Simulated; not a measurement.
For LiAlO2 (R-3m, No. 166, 4 atoms in the cell; start mp-8001; the layered α phase, a measured one; the γ phase is tetragonal), PBE-D3(BJ) (PAW) gives:

equilibrium lattice constant a: 2.799 Å
lattice parameter c: 14.097 Å
cohesive energy: 5.78 eV/atom

Problem. What does r²SCAN (plane waves, PAW) give for the same quantities?

Solution. 
- lattice constant a: 2.796 Å (falls by 0.1 %)
- lattice parameter c: 14.157 Å (rises by 0.4 %)
- cohesive energy: 5.69 eV/atom (falls by 0.09 eV/atom)

Changes are worked out from the printed values.

Unless a cell is named, each level is at its own relaxed cell (PBE-D3(BJ) 7.97, r²SCAN 7.99 Å³/atom).

Caveats: the relaxation could not lower the start's symmetry, so the cell can be a saddle point above a distorted one (PBE-D3(BJ), r²SCAN). The program's density-functional and Hartree–Fock values are scalar-relativistic unless marked +SOC, with PAW data made under PBE.

A start named mp-… is a Materials Project structure, which need not be a measured phase.
